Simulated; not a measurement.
Structure of liquid or glassy (it is in mid-quench) Si₂₀O₃₀C₁₀H₂₀ (periodic cell): The frame is taken from the quench, at a set temperature of 1595 K (mean kinetic temperature of the ramp that ends there 1886 K), run with the CHGNet potential and a short-range wall. O atoms were pushed apart under 1.9 Å during the dynamics, to hinder bonds among them. The volume is set by the preparation, not predicted. It is a model cell: composition and starting density were chosen by hand, and all elements were melted together. Levels lie close to the Fermi energy in this frame, and no moments were tried. The stretch lasted under a few ps.

```xyz
80
Lattice="10.7047 0.0000 0.0000 0.0000 10.7047 0.0000 0.0000 0.0000 10.7047" Properties=species:S:1:pos:R:3 pbc="T T T"
Si    10.5532     4.2563     1.8910
Si     8.1134     5.7321     0.3966
Si    10.1737     6.4558     7.8111
Si     1.2590     3.0531     4.1590
Si     6.5964    10.6436     6.8875
Si    10.1674     8.7956     9.2551
Si     6.9540     8.4988     5.1844
Si     3.4884     0.6784     3.7998
Si     4.6554     2.1133     1.8310
Si    10.4930     4.9283     6.0330
Si     7.4975    10.4912     9.5601
Si     0.4335     0.4576     5.6610
Si     1.1124     8.2794     5.8372
Si     0.4794     1.6363     7.8126
Si     8.4942     4.3244     4.2342
Si     0.4409     4.2405     9.5057
Si     2.0543     0.5970     0.2089
Si     8.6101     2.5920     5.8529
Si     3.4346    10.0264     5.6615
Si     7.2217     2.7208    10.3510
O      4.9863    10.5396     6.1655
O      1.8665     0.5704     6.4170
O      0.3767     5.8868     8.9948
O      0.6916     3.2031     8.2129
O      9.2968     5.0950     3.0339
O      5.9795     2.0113     0.5961
O      0.5761     1.5436     4.3068
O      7.3732     1.2256     6.2336
O      1.0479     3.7771     2.8124
O      5.2431     6.5992     9.3116
O      0.3973     0.6994     0.9212
O      3.6123     4.2824     8.4149
O      1.9371     6.5102     4.3973
O      4.0522     3.3376     2.9275
O      2.4191     9.4474    10.1326
O      5.7637     6.8627     6.0646
O      9.0067     9.9845     9.4848
O      7.8662     1.4039     9.7066
O      3.3500     1.7436     0.6557
O      1.9461     9.5484     2.7426
O      2.7909     8.6423     5.8526
O      6.2397     0.1394     8.6368
O      5.2395     6.3968     3.4792
O      6.4615     3.6283     9.0561
O      7.1650     9.2354     6.6767
O      0.3563     9.6187     5.3270
O      1.1530     3.7163     5.6336
O      9.9378     1.3537     6.6369
O      8.2420     7.6612     5.2130
O      0.4046     8.0014     7.2413
C      3.1185     2.5883     3.8783
C      1.0486     6.5425     5.1889
C      8.7076     3.9815     0.3571
C      6.6748     4.4005     3.4755
C      2.9468     4.3767     9.5816
C      6.0398     5.5129     3.4935
C      4.2171     7.1995     9.2023
C      2.8552     9.1003     9.0424
C     10.0999     3.9660     0.2052
C      2.6119    10.4031     2.1545
H      6.3007     7.2615     6.8869
H      5.6396     3.0454     8.9048
H      5.1160     7.4512     5.6617
H      2.8138     5.4822    10.0140
H      3.2414     4.7733     7.5574
H      6.9487     5.7805     1.4670
H      0.4207     9.7709     9.8904
H      2.5434     8.0187     8.5084
H      3.6736     2.8959     4.9077
H      3.6004     3.6941    10.1602
H      8.8991     6.9950     8.2157
H      0.6394     0.7661     9.4623
H      8.6341     1.8468     4.7168
H      0.1631     0.6473     1.9116
H      8.7775     6.8343     5.0883
H      8.4147     6.8729     1.2664
H      3.7098     9.6768     8.5598
H      4.9896     1.0392     3.4844
H      6.5327     3.6288     2.5775
H     10.3036     7.7745    10.0679
```

These are PBE, scalar-relativistic without spin-orbit coupling (plane waves to 420 eV, PAW) values and carry that method's errors. Sampling: the zone centre alone; Fermi-Dirac width 0.1 eV; no spin polarisation. One k-point is coarse where levels lie close to the Fermi energy, as here: forces can move by some tenths of an eV/Å on a denser mesh.

### Question
What static pressure (without the ions' kinetic part) does the frame have on this sampling and cutoff?

### Answer
0.32 GPa

### Question
Which atoms bear the largest forces, and how large is the r.m.s. force component?

### Answer
Si5 (6.62 eV/Å along [-0.53, 0.84, 0.16]), C57 (6.47 eV/Å along [0.82, -0.55, 0.15]), Si19 (6.19 eV/Å along [0.47, 0.88, 0.01]), Si6 (5.87 eV/Å along [0.02, 0.95, -0.30]), Si4 (5.73 eV/Å along [0.61, -0.54, 0.57]), Si16 (5.60 eV/Å along [1.00, 0.07, -0.05]), O49 (4.97 eV/Å along [0.83, -0.56, -0.04]), O30 (4.88 eV/Å along [-0.81, 0.57, -0.11]). The r.m.s. component is 1.84 eV/Å.
